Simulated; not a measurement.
# CeO2: thickness series

Consider CeO₂ in the fluorite structure (space group Fm-3m, No. 225; a = 5.437 Å). Axes: x, y, z lie along the cube axes.

Free-standing slabs (3 atom(s) a layer) normal to [111] with 15 Å of vacuum; in-plane cell held at bulk. The atoms of the slabs with two or more layers are relaxed; the single layer keeps its bulk atomic positions, so its thickness and gaps are those of an unrelaxed cut.

All numbers come from Kohn–Sham DFT with the r2SCAN functional, run with PAW and 500 eV plane waves, without spin-orbit coupling.

```json
[
 {"change": "base", "gap character": "–", "thickness between the outermost nuclei": "–", "change of the spacing d12 from its bulk value of 0.785 Å": "–", "band gap": "2.20 eV", "smallest direct gap": "2.30 eV"},
 {"change": "1 layer", "gap character": "indirect, K–Γ (36 % along) → Γ", "thickness between the outermost nuclei": "1.57 Å", "change of the spacing d12 from its bulk value of 0.785 Å": "–", "band gap": "2.08 eV", "smallest direct gap": "2.16 eV"},
 {"change": "2 layers", "gap character": "indirect, K–Γ (57 % along) → Γ", "thickness between the outermost nuclei": "4.60 Å", "change of the spacing d12 from its bulk value of 0.785 Å": "-3.7 %", "band gap": "2.11 eV", "smallest direct gap": "2.17 eV"},
 {"change": "3 layers", "gap character": "indirect, k = (0, 0.300, 0) in the run's primitive reciprocal basis → Γ", "thickness between the outermost nuclei": "7.75 Å", "change of the spacing d12 from its bulk value of 0.785 Å": "-3.3 %", "band gap": "2.15 eV", "smallest direct gap": "2.21 eV"},
 {"change": "4 layers", "gap character": "indirect, k = (0, 0.300, 0) in the run's primitive reciprocal basis → Γ", "thickness between the outermost nuclei": "10.89 Å", "change of the spacing d12 from its bulk value of 0.785 Å": "-3.3 %", "band gap": "2.15 eV", "smallest direct gap": "2.21 eV"},
 {"change": "5 layers", "gap character": "indirect, k = (0, 0.300, 0) in the run's primitive reciprocal basis → M", "thickness between the outermost nuclei": "14.02 Å", "change of the spacing d12 from its bulk value of 0.785 Å": "-3.3 %", "band gap": "2.15 eV", "smallest direct gap": "2.21 eV"},
 {"change": "6 layers", "gap character": "indirect, k = (0, 0.300, 0) in the run's primitive reciprocal basis → M", "thickness between the outermost nuclei": "17.16 Å", "change of the spacing d12 from its bulk value of 0.785 Å": "-3.3 %", "band gap": "2.15 eV", "smallest direct gap": "2.21 eV"}
]
```

Whether these cells are dynamically stable was not tested. Seeded moments were not kept for the base. All final runs are without spin polarisation. Labels are those of the standard path for the cell's own space group.
